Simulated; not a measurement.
Consider the energy of one form of Ru over another. The value is E(A) − E(B), in meV per atom.

A: Ru (bcc, Im-3m), 1 atom in the cell; this is a structure built by hand that this text hasn't matched to a measured one; spin state with PBE: run without spin, k-point mesh 28×28×28 on the run's own vectors.
```
CELL_PARAMETERS angstrom
     -1.52752     1.52752     1.52752
      1.52752    -1.52752     1.52752
      1.52752     1.52752    -1.52752
ATOMIC_POSITIONS crystal
  Ru 0.00000 0.00000 0.00000
```

B: Ru (hcp, P6₃/mmc), 2 atoms in the cell; spin state with PBE: run without spin, k-point mesh 30×30×14 on the run's own vectors.
```
Ru
1.0
    2.72185     0.00000     0.00000
   -1.36093     2.35720     0.00000
    0.00000     0.00000     4.29393
Ru
2
Cartesian
  0.00000   1.57146   1.07348
  1.36093   0.78573   3.22045
```

All numbers come from an electronic-structure code, plane waves with PAW, the program's default PAW set, cutoff 420 eV. The structures are at rest with PBE. Neutral cells; Fermi-Dirac smearing of at most 0.10 eV in the solids, energies taken to zero width. A dispersion term (D3(BJ), or D4 for r2SCAN) was computed beside these levels and is taken off wherever the name lacks it. No zero-point or thermal terms. No phonons were computed, so the higher form may be unstable once its symmetry is let go.

### Question
Estimate the value that PBE returns for this input.

### Answer
627 meV/atom for A less B, so Ru (hcp, P6₃/mmc) (B) lies lower.
